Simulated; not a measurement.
Take LaF$_{3}$ (space group P6_3/mmc, No. 194; a = 4.129 Å, c = 7.287 Å) as the base. This small cell is an idealised, high-symmetry form of the tysonite structure; LaF$_{3}$ at ambient conditions is trigonal, P-3c1.

One thing is altered: a hydrostatic pressure of 7.5 GPa.

Levels (PAW): PBEsol (420 eV, no spin-orbit coupling); PBEsol+SOC (420 eV, spin-orbit coupling included).

The geometry is relaxed with PBEsol.

* **PBEsol lowest conduction level above the VBM at special points**: K 6.28 eV; H 6.28 eV; M 6.34 eV; Γ 6.36 eV
* **PBEsol valence-band top at Γ**: 0.00, -0.56, -0.56 eV
* **PBEsol pressure**: 74.9 kbar

With PBEsol+SOC at the same geometry, the lowest conduction level above the VBM at special points goes from K 6.28 eV; H 6.28 eV; M 6.34 eV; Γ 6.36 eV to K 6.19 eV; H 6.19 eV; M 6.25 eV; Γ 6.27 eV; the valence-band top at Γ (three highest Kramers pairs, from the VBM) changes from 0.00, -0.56, -0.56 eV to 0.00, -0.51, -0.65 eV; the pressure remains 74.9 kbar.

Single points use the geometry relaxed with PBEsol. The spin-orbit shifts are approximate. The levels and masses belong to the bands next to the band gap. Load acts through the strain it causes; cell and atoms are relaxed under it. No phonon test of stability was made. No other phases were tried under pressure.
